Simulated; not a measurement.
Substrate model: alpha-Al2O3(0001), fully hydroxylated, (sqrt3 x sqrt3)R30 cell, 3 oxygen layers, lowest OH layer fixed; cell 8.3 x 8.3 Å at 120°; about 4 Å thick over the host's atoms, 18 atoms held. The numbers are results of PBE-D3(BJ) (plane waves to 420 eV, PAW), not measurements. k mesh 1 x 1 x 1. The slab states were run without spin polarisation. Slab thickness, cell and mesh are as stated and are not converged limits. No zero-point or entropy terms are included. Each state was relaxed from one prepared geometry.

One H2O a cell is brought to the surface left by an earlier step (SiF4 exchanges a ligand with a surface O-H group and HF forms), after HF has left. Relaxed result near the molecule:

```csv
atom,x (Å),y (Å),z (Å)
O(0),-6.419,5.447,6.148
O(1),-1.735,2.840,6.199
O(3),-3.922,4.240,6.348
O(6),-1.602,5.439,6.138
O(7),-4.035,1.266,6.139
Al(10),-4.799,5.541,5.308
H(48),-6.331,5.248,7.090
H(54),-1.565,5.067,7.030
H(55),-4.571,2.074,6.172
H(56),-6.925,2.885,7.070
Si(a0),-3.888,4.100,7.940
F(a1),-3.920,2.629,8.516
F(a2),-5.186,4.814,8.575
F(a3),-2.629,4.818,8.624
O(b0),-4.037,4.314,11.431
H(b1),-4.687,4.996,11.206
H(b2),-3.188,4.782,11.401
```

### Question
What is the adsorption energy against the free H2O and the slab before, and how much of it is dispersion?

### Answer
-0.09 eV (negative: bound); the D3 term gives -0.05 eV of it. Its closest contacts to the rest of the cell: H(b1)...F(a2) 2.68 Å, H(b2)...F(a3) 2.83 Å, O(b0)...F(a2) 3.12 Å.
